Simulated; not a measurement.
monolayer 1T HfS2 under biaxial strain, atoms relaxed at each strain; no spin-orbit coupling. The unstrained cell has an area of 11.548 Å². With ΔE the energy over the unstrained sheet and ε the strain as a fraction, ΔE/ε² = A·(C11 + C12) + c·ε for a hexagonal sheet at rest.

Method: PBE (plane waves to 420 eV, PAW).

| run | strain (%) | ΔE/ε² (eV a cell) |
|---|---|---|
| -4 % | -4 | 73.9 |
| -2 % | -2 | 70.7 |
| +2 % | 2 | 65.1 |
| +4 % | 4 | ? |
| +6 % | 6 | 59.8 |

**Question.** Fit a straight line y = a·x + b by least squares to the 4 complete rows (x: strain (%); y: ΔE/ε² (eV a cell)).

**Answer.** the means are x̄ = 0.50 and ȳ = 67.375; Σ(x − x̄)² = 59.000 and Σ(x − x̄)(y − ȳ) = -82.750, so a = -1.403 and b = ȳ − a·x̄ = 68.08. The largest residual is 0.21. The intercept gives the biaxial modulus C11 + C12 = b/A = 94 N/m (1 eV/Å² = 16.02 N/m); the slope is the softening under tension.

**Question.** What does the line predict for the withheld row, +4 %, and what did the calculation give?

**Answer.** the line gives 62.5; the calculation gave 62.4, a miss of -0.1, of the size of the fitted rows' scatter and rounding.
